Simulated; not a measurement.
TiZnO$_{3}$ (space group R3c, No. 161; a cell from a computed database, its experimental status unchecked)

```xyz
10
Lattice="2.5355 1.4639 4.5722 -2.5355 1.4639 4.5722 0.0000 -2.9277 4.5722" Properties=species:S:1:pos:R:3 pbc="T T T"
Ti     0.0000     0.0000     6.8615
Ti     0.0000     0.0000     0.0033
Zn     0.0000     0.0000    10.6981
Zn     0.0000     0.0000     3.8399
O      1.6323    -0.1907     7.7284
O     -0.9813    -1.3183     7.7284
O     -0.6510     1.5090     7.7284
O      0.6510    -1.4187     5.4423
O      0.9032     1.2731     5.4423
O     -1.5542     0.1456     5.4423
```

Level of theory: PBEsol, PAW, cutoff 420 eV, no SOC. k-mesh 8×8×8 (Γ-centred); smearing 0.05 eV (Fermi–Dirac).

* **Volume per atom**: 10.18 Å³
* **Density**: 5.26 g/cm³
* **Band gap**: 2.89 eV, indirect, Γ → mesh point (0, 0.375, −0.375), close to S₀
* **Total energy**: -1488.367 eV/atom (σ→0; compares only within this code and set-up)

Stability against distortions was not tested. All final runs are without spin polarisation.
